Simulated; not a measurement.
Coverage and cell size: Cl on the 1x1 (0001) surface of hexagonal WC (cut with top plane W), one adsorbate a cell, in each cell the lowest of the starts that converged. Energies against ½ Cl2(g), without dispersion, zero-point or thermal terms; small cells hold the layer to their symmetry. The site changes along the series: at 7 Å² Cl sits in the hollow with no C directly beneath, in the two larger cells in the hollow above a C atom. A negative adsorption energy means that the adsorbate is more stable on the surface than in its reference.

Host crystal: hexagonal WC, a metal or without a clear band gap (PBE).

Level of theory: PBE (plane waves to 420 eV, PAW).

```tsv
area an adsorbate, end state	atoms	E_ads (eV)	height (Å)	Δ work function (eV)	rough cost
7 Å², bonded to 3 W	8	[?]	1.90	-0.76	very roughly 30 core-seconds
15 Å², bonded to 3 W	15	[?]	1.81	-1.41	very roughly 18 core-minutes
30 Å², bonded to 3 W	29	-2.83	1.79	-0.88	around 30 core-minutes (rough)
```

**Question.** Some entries are withheld; supply them.

**Answer.** 
- 7 Å², bonded to 3 W, E_ads (eV): -1.58
- 15 Å², bonded to 3 W, E_ads (eV): -2.38
